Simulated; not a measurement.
**Worked example: self-consistent single point of SrLaMnO4 (I4mm, 7 atoms in the cell) in the unnamed code**

Computed with PBEsol+U, PAW files made with PBE (plane waves; the unnamed code).

Input:

Unnamed-code input:
```yaml
crystal:
  lattice:
    - [-1.944865, 1.944865, 6.433410]
    - [1.944865, -1.944865, 6.433410]
    - [1.944865, 1.944865, -6.433410]
  atoms:
    - { symbol: Sr, position: [0.643200, 0.643200, 0.000000] }
    - { symbol: La, position: [0.356560, 0.356560, 0.000000] }
    - { symbol: Mn, position: [0.002830, 0.002830, 0.000000], spin: 4.0 }
    - { symbol: O, position: [0.994430, 0.494430, 0.500000] }
    - { symbol: O, position: [0.494430, 0.994430, 0.500000] }
    - { symbol: O, position: [0.832190, 0.832190, 0.000000] }
    - { symbol: O, position: [0.176360, 0.176360, 0.000000] }
kpoints:
  mp_grid: { grid: [7, 7, 7] }
hamiltonian:
  xc: pbesol
  pseudopotentials: { paw: { folder: ./paw }, kind: paw }
  hubbard:
    sites:
      - { species: Mn, l: d, u_eff: 3.9 }
    projectors: ortho-atomic
magnetization:
  spin_polarized: true
scf:
  occupations: { method: fermi_dirac, width: 0.1 }
output:
  forces: true
  eigenvalues: true
  stress: true
```

Output (repeated stretches shortened):

```
WARN basis.ecutwfc = 420 eV, the default
WARN dft: RAYON_NUM_THREADS=1 ignored (pool sized by the plan → 1); use --threads N
basis.fft_grid_basis auto: the FFT boxes are laid along the combinations [[1, 0, 1], [0, 1, 1], [0, 0, 1]] of the cell's own vectors, 3.890, 3.890 and 6.997 Å …
Pseudopotentials: kind: paw
Pseudopotential: Sr, paw, valence charge 10
Pseudopotential: La, paw, valence charge 11
Pseudopotential: Mn, paw, valence charge 15
Pseudopotential: O, paw, valence charge 6
Crystal: 7 atoms, lattice volume = 97.337 Å³
Basis set: ecut = 420 eV, 1929 PW (Γ), FFT grids on a1+a3, a2+a3, a3, exchange–correlation on 54×54×96 points (8 copies of the dense FFT grid, shifted against one another)
Bands: 39, of which v1, the nominal top of the filled ones, is band 30 counted from 1 (29 counted from 0)
Symmetry: 8 space group operations
Space group: I4mm (ITA 107), of the structure as read, at distance tolerance 4.6e-5 Å
Magnetic group: BNS 107.227 (UNI 887), of the structure as read, at distance tolerance 4.6e-5 Å
k-points: 40 of 343 (time reversal used)
PAW frozen core: Sr, regenerated for the run's functional, and the local potential with it
PAW frozen core: La, regenerated for the run's functional, and the local potential with it
PAW frozen core: Mn, regenerated for the run's functional, and the local potential with it
PAW frozen core: O, regenerated for the run's functional, and the local potential with it
Initial density: superposition of atomic densities (chi_scale 0.1, normalization cell, long waves kept (reshape's long-wave potential 0.07 eV rms))
Starting moments: Σ|m| = 4 μB on 1 of 7 sites
Initial wavefunctions: pseudopotential atomic-orbital guess
Eigensolver: davidson
Functional: x = pbesol(κ = 0.804, μ = 0.12345679012345678), c = pbesol(β = 0.046)
SCF iter   1: F=—  HF=-15774.134585 eV  |F-HF|=—  |Δ(HF+E_count)|=         —  Δρ=6.73e-2 (↑6.73e-2 ↓4.53e-2)  dr2=9.40e0  dr2_m=3.89e-1  M=4.000 μB ∫|m|=4.353 μB  β_m=1.00  ethr=3.10e-3  ⟨swp⟩=8.1  Hψ=13924  notcnv=0
all-band conjugate gradients solve this SCF's bands
preconditioner: auto → Kerker (q_TF=auto, 2.517 Å⁻¹)
spin=Collinear: Kerker preconditioning applied to the charge; magnetization (m = ρ↑ − ρ↓) channel mixes plain (no charge-response kernel on spin).
SCF iter   2: F=—  HF=-15772.746780 eV  |F-HF|=—  |Δ(HF+E_count)|=    1.39e0  Δρ=1.94e-2 (↑1.94e-2 ↓1.65e-2)  dr2=1.25e0  dr2_m=2.35e-2  M=4.000 μB ∫|m|=4.377 μB  β_m=1.00  ethr=3.10e-3  ⟨swp⟩=3.6  Hψ=7269  notcnv=0
SCF iter   3: F=—  HF=-15772.742123 eV  |F-HF|=—  |Δ(HF+E_count)|=   4.66e-3  Δρ=1.09e-2 (↑1.09e-2 ↓1.04e-2)  dr2=5.88e-1  dr2_m=1.63e-3  M=4.000 μB ∫|m|=4.374 μB  β_m=1.00  ethr=2.08e-3  ⟨swp⟩=2.5  Hψ=4636  notcnv=0
   [... lines left out ...]
SCF iter  16: F=—  HF=-15772.788138 eV  |F-HF|=—  |Δ(HF+E_count)|=   3.35e-7  Δρ=8.70e-6 (↑8.45e-6 ↓8.70e-6)  dr2=3.19e-7  dr2_m=1.07e-8  M=4.000 μB ∫|m|=4.322 μB  β_m=0.90  ethr=3.80e-9  ⟨swp⟩=2.0  Hψ=4856  notcnv=0  defer=167
iter 17 met the thresholds in force, and the SCF goes on: an eigenvalue changes by 1.29 meV, over its tolerance of 0.50 meV (output.eigenvalues, Limitations)
SCF iter  17: F=-15772.788138 eV  HF=-15772.788138 eV  |F-HF|=6.02e-8  |Δ(HF+E_count)|=   3.14e-8  Δρ=7.08e-6 (↑7.08e-6 ↓3.01e-6)  dr2=8.38e-8  dr2_m=4.55e-9  M=4.000 μB ∫|m|=4.323 μB  β_m=0.95  ethr=1.67e-10  ⟨swp⟩=9.6  Hψ=17280  notcnv=0
SCF iter  18: F=-15772.788138 eV  HF=-15772.788138 eV  |F-HF|=1.20e-8  |Δ(HF+E_count)|=   4.70e-9  Δρ=2.45e-6 (↑2.45e-6 ↓2.07e-6)  dr2=1.60e-8  dr2_m=1.84e-10  M=4.000 μB ∫|m|=4.323 μB  ethr=1.40e-10  ⟨swp⟩=2.9  Hψ=10597  notcnv=0
SCF 1 converged in 18 iterations: F = -15772.788138 eV  dr2 = 1.60e-8
the last iteration of the SCF fills more bands at one k-point than at another: 31 at σ=↑ k=3 and 33 at σ=↑ k=0 …
SCF converged after 18 iterations
an eigenvalue changed by more than its tolerance at an iteration that met the thresholds in force, so the SCF went on 1 time …
Magnetization: 4.0000 μB (32.0000 up, 28.0000 down)
Absolute magnetization: 4.3429 μB (∫|ρ↑−ρ↓|, with the PAW one-centre terms)
Spin contamination: 0.1400 ħ² per cell (⟨S²⟩ above its minimum at these occupations)
Per-site moments (μB) at R_I (Å): [(0.001776762788454832, 1.0030763786175), (0.008657496737766356, 0.9564228976500002), (3.4465132258244173, 0.80349466984283), (-0.024693098330789382, 0.80349466984283), (-0.02469309833078994, 0.80349466984283), [...]
Free energy (F): -15772.788138 eV
Harris-Foulkes:  -15772.788138 eV  (|F-HF|=1.20e-8)
Internal energy: -15772.762463 eV  (E = F + TS)
E sigma→0 (E₀):  -15772.775301 eV
Entropy (-TS):   -0.025675 eV (-3.668 meV/atom)
Fermi energy:    10.905274 eV
--- Per-component energies (eV) ---
  E_band       = -339.060009
  E_kinetic    = 1403.212813
  E_local      = -5196.680714  (includes V_loc(G=0)·N_el)
  E_nonlocal   = 992.422533
  E_hartree    = 1952.960670
  E_xc         = -707.916466
  E_vxc        = -803.601646  (∫ρ·V_xc dr)
  E_hubbard    = 1.629011  (on-site DFT+U / exact-exchange correction)
  E_vhub       = -6.767294  (the Hubbard potential's part of the band-sum identity)
  E_paw        = -9891.558822  (= ΣΔE_a)
  E_vpaw       = -633.567719  (= ΣTr[D̂ρ^β])
  E_aug_tail   = 0.003125  (compensation charges beyond the density's cutoff)
  E_ewald      = -4327.448799
  E_core_change = 0.614186  (= ΣΔE_core)
  E_smearing   = -0.025675  (= −TS)
  E_closure    = 0.000000  (closes the sum)
  Σ components = -15772.788138   (vs F -15772.788138, Δ=0.00e0)
--- Forces (eV/Å), atoms counted from 1 ---
  atom   1  Sr     0.00000000     0.00000000    -0.10338370
   [... lines left out ...]
       -5.303009       0.000000      -0.000000
        0.000000      -5.303009       0.000000
        0.000000       0.000000      -6.290580
  P = ⅓ Tr σ = -5.6322 GPa (-56.322 kbar)
  The stress holds the Pulay correction. Without it, at fixed plane waves, as pw.x and ABINIT print it: P = -6.0056 GPa
--- Band table (eV; the first three rows and the last of 80) ---
  k-point 0 ↑: bands = ["-70.4788", "-39.3881", "-39.3881", "-39.2131", "-22.6811", "-20.5601", "-8.1497", "-6.7355", "-6.4499", "-6.0832", "-4.6948", "-4.6948", "-4.2162", "-4.0981", "-4.0981", "-3.1225", "5.7975", "5.7975", "6.0544", "6.0857", [...]
  k-point 1 ↑: bands = ["-70.4788", "-39.3887", "-39.3887", "-39.2130", "-22.6731", "-20.5394", "-7.9859", "-6.8355", "-6.6052", "-6.2760", "-4.7352", "-4.5520", "-4.2800", "-4.0959", "-3.7677", "-3.1744", "5.1839", "5.4494", "5.4928", "6.0743", [...]
  k-point 2 ↑: bands = ["-70.4789", "-39.3900", "-39.3900", "-39.2127", "-22.6555", "-20.4936", "-7.6096", "-7.0350", "-6.6705", "-6.3955", "-4.8698", "-4.5494", "-4.3049", "-4.0657", "-3.7575", "-3.2867", "4.4130", "4.7921", "4.8980", "5.2887", [...]
  k-point 39 ↓: bands = ["-66.1410", "-35.2401", "-35.2388", "-34.7677", "-22.6740", "-20.5413", "-8.0456", "-6.6425", "-6.4980", "-5.9160", "-4.6919", "-4.6617", "-4.4427", "-4.0420", "-3.8080", "-3.2359", "6.0668", "6.2609", "6.9330", "7.5273", [...]
Occupation matrices written to occupation_matrices
```

The run converged in 18 iterations.

The starting cell comes from a database of computed structures (which also holds hypothetical and non-ambient phases and stackings), without a prior relaxation at this level. With one magnetic atom in the cell only a parallel order is possible. With U or open f shells several self-consistent states can exist. With a pressure of about -6 GPa the cell is away from its equilibrium volume at this level. The unnamed code's pressure includes its estimate of the finite-basis (Pulay) stress.

These are the values that this program gave, and no reference: magnets with a U can end in a higher state.

Cost on one core of a shared machine: roughly 80 s.
